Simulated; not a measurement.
**SiC under a change: uniaxial strain ε_yy = +5.48 %**

Base system: SiC in the wurtzite structure (space group P6_3mc, No. 186; a = 3.0755 Å, c = 5.0486 Å). Axes: x lies along a and z along c of the hexagonal cell.

Modification: the cell is stretched by 5.48 % along y with no lateral relaxation; the atoms relax in the strained cell.

Method: Kohn–Sham DFT with the r2SCAN functional, run with PAW and 500 eV plane waves, without spin-orbit coupling, earlier PAW set. k-mesh 12×12×7 (Γ-centred); smearing 0.05 eV (Fermi–Dirac).

| quantity | base | changed | shift |
|---|---|---|---|
| volume per atom | 10.34 Å³ | 10.91 Å³ | +0.57 Å³ |
| space group | P6_3mc (No. 186) | Cmc2_1 (No. 36) | – |
| shortest interatomic distance | 1.883 Å | 1.908 Å | +0.025 Å |
| energy relative to the base (free energy F) | 0 meV/atom | +48 meV/atom | +48 meV/atom |
| band gap | 2.65 eV | 2.41 eV | -0.245 eV |
| gap character | – | indirect, Γ → S | – |
| smallest direct gap | 4.48 eV | 3.98 eV | -0.50 eV |
| electron mass (principal values) | 0.26, 0.43, 0.43 mₑ (at K) | 0.14, 0.91, 0.96 mₑ (at S) | – |
| valence-band top at Γ (three highest levels, from the VBM) | 0.00, 0.00, -0.11 eV | 0.00, -0.14, -0.42 eV | – |
| largest internal atomic displacement | – | 0.020 Å | – |
| stress (xx, yy, zz, yz, xz, xy; compression positive) | – | (-4.20, -25.91, -2.36, 0.00, 0.00, 0.00) GPa | – |

Cost of the whole job for the changed cell (relaxation, final SCF and bands): roughly 2.7 core-minutes.

Effective masses come from finite differences of ±0.01 Å⁻¹. Whether these cells are dynamically stable was not tested. k-point labels follow each cell's own Brillouin zone.
